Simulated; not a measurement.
These are PBE (plane waves to 420 eV, PAW) values and carry that method's errors.

Plane-averaged electrostatic potential energy along the normal, in eV from the Fermi level, for a constructed model of the (111) surface of fcc Ag, a layer of Hf in place of the third plane (bottom of the slab: a bare face, its two planes held):

```tsv
z (Å)	V (eV)
3.86	4.43
4.16	4.43
4.45	4.43
4.75	4.42
5.05	4.41
5.34	4.39
5.64	4.35
5.94	4.26
6.23	4.06
6.53	3.64
6.83	2.71
7.12	0.44
7.42	-4.45
7.72	-9.39
8.02	-11.88
8.31	-10.88
8.61	-6.83
8.91	-1.76
9.20	0.96
9.50	0.06
9.80	-4.33
10.09	-9.27
10.39	-11.95
10.69	-11.20
10.98	-7.29
11.28	-2.14
11.58	0.91
11.88	0.44
12.17	-3.55
12.47	-8.66
12.77	-11.82
13.06	-11.62
13.36	-8.17
13.66	-3.14
13.95	0.14
14.25	-0.45
14.55	-4.09
14.84	-10.38
15.14	-15.07
15.44	-16.38
15.73	-15.06
16.03	-10.36
16.33	-4.09
16.62	-0.52
16.92	-0.06
17.22	-3.52
17.52	-8.51
17.81	-11.78
18.11	-11.75
18.41	-8.43
18.70	-3.31
19.00	0.47
19.30	0.71
19.59	-2.67
19.89	-7.76
20.19	-11.33
20.48	-11.66
20.78	-8.60
21.08	-3.46
21.38	1.01
21.67	2.85
21.97	3.63
22.27	3.98
22.56	4.14
22.86	4.21
23.16	4.24
23.45	4.26
23.75	4.27
24.05	4.27
24.34	4.27
24.64	4.27
```

Slab: 6 atoms, 12.3 Å thick at the start with caps and adatoms (thin: gaps and levels are the slab's own); k 15x15x1, smearing 0.1 eV, dipole-corrected; 2 atoms held, the rest relaxed; held to the start's symmetry, so lower structures may exist; no spin, no spin-orbit, no U. In PBE it is, or lies within 0.01 eV a 1x1 cell of, the lowest of the 2 structures of its composition computed so far; subsurface sites and larger cells were not tried.

The vacuum level lies 4.27 eV above the Fermi level over the top face and 4.43 eV above it under the bottom face.
